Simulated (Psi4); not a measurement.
Psi4 1.11, HF/def2-svp, scf_type pk: Al(Me)3(OH2) (O.[CH3][Al]([CH3])[CH3]), 16 atoms. The geometry is a generated start, not checked to be a minimum at this level.

- task: energy
- method: scf
- basis: def2-svp
- memory: 7 GB
- e_convergence: 1e-08
- d_convergence: 1e-07
- guess: auto, which took SAD (default)
- diis_max_vecs: 10 (default)
- scf_initial_accelerator: adiis (default)
- basis functions: 129

```xyz
16

Al     0.1088    -0.1206    -0.0984
C      1.1020     1.3910    -0.9775
H      1.8273     1.0085    -1.7003
H      1.6862     2.0006    -0.2787
H      0.4683     2.0876    -1.5372
C      1.0916    -1.1117     1.3494
H      1.4928    -0.4709     2.1423
H      1.9532    -1.6488     0.9446
H      0.4781    -1.8673     1.8487
C     -1.3428    -1.0517    -1.1314
H     -1.9339    -0.3812    -1.7658
H     -2.0575    -1.5998    -0.5093
H     -0.9212    -1.7966    -1.8108
O     -1.1110     0.9358     1.0212
H     -2.0600     1.0075     0.8939
H     -0.7818     1.6177     1.6091
```
Charge 0, spin multiplicity 1.

The reference run uses exact four-centre integrals (scf_type = pk). Single runs; times are not shown.

Settings tried, all else as in the reference:
- scf_type = direct, screening = csam (default), ints_tolerance = 1e-07
- scf_type = direct, screening = density, ints_tolerance = 1e-07
- scf_type = direct, screening = density, ints_tolerance = 1e-09
- scf_type = direct, screening = csam (default), ints_tolerance = 1e-09
- scf_type = direct, screening = csam (default), ints_tolerance = 1e-05

Problem. Sort the settings: which keep to the reference within 1.0 meV/atom in energy, and which don't?

Solution. Within it: scf_type = direct, screening = density, ints_tolerance = 1e-09; scf_type = direct, screening = csam (default), ints_tolerance = 1e-09; scf_type = direct, screening = density, ints_tolerance = 1e-07; scf_type = direct, screening = csam (default), ints_tolerance = 1e-07; scf_type = direct, screening = csam (default), ints_tolerance = 1e-05. No setting lies outside.

```
setting                                                                energy against the reference
---------------------------------------------------------------------  ----------------------------
scf_type = direct, screening = density, ints_tolerance = 1e-09                 under 0.001 meV/atom
scf_type = direct, screening = csam (default), ints_tolerance = 1e-09          under 0.001 meV/atom
scf_type = direct, screening = density, ints_tolerance = 1e-07                 under 0.001 meV/atom
scf_type = direct, screening = csam (default), ints_tolerance = 1e-07              −0.0041 meV/atom
scf_type = direct, screening = csam (default), ints_tolerance = 1e-05                +0.56 meV/atom
```

Total energies are compared; such shifts often cancel in part in energy differences. Also tried and not ranked: scf_type = direct, screening = density, ints_tolerance = 1e-05 (ended without SCF convergence in 100 iterations). The tolerance is a choice made for this comparison.
